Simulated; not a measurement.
The parent structure is Nb2O5 (space group C2/m, No. 12; a cell from a computed database, its experimental status unchecked).

```yaml
crystal:
  lattice:
    - [6.48661, -1.92222, 0.00000]
    - [6.48661, 1.92222, 0.00000]
    - [-0.04523, 0.00000, 4.02868]
  atoms:
    - { symbol: Nb, position: [0.85385, 0.85385, 0.93223] }
    - { symbol: Nb, position: [0.14615, 0.14615, 0.06777] }
    - { symbol: O, position: [0.85233, 0.85233, 0.49103] }
    - { symbol: O, position: [0.14767, 0.14767, 0.50897] }
    - { symbol: O, position: [0.00000, 0.00000, 0.00000] }
    - { symbol: O, position: [0.68464, 0.68464, 0.00387] }
    - { symbol: O, position: [0.31536, 0.31536, 0.99613] }
```

Cartesian axes are those of the cell as printed.

The values are results of Kohn–Sham DFT with the PBE functional, run with PAW and 420 eV plane waves, scalar-relativistic without spin-orbit coupling, earlier PAW set, not measurements.

The change: the cell is scaled by 0.9902 in all directions; the atoms relax in the strained cell.

Problem. Predict the stress tensor and what it implies for the stiffness.

Solution. Stress of the strained cell less that of the base (GPa, compression positive):
```
   5.04    0.00   -0.04
   0.00    5.17    0.00
  -0.04    0.00    3.53
```

Then B = −ΔP/(ΔV/V₀) with ΔV/V₀ = -0.0291 gives secant stiffness values (nonlinear terms included at this strain): B (at held cell shape, above the free-shape value) ≈ 157 GPa.

As a check, the harmonic strain energy −½ V₀ Δσ:ε is 6.0 meV/atom; the computed energy rise is 5.8 meV/atom.

No phonon test of stability was made.
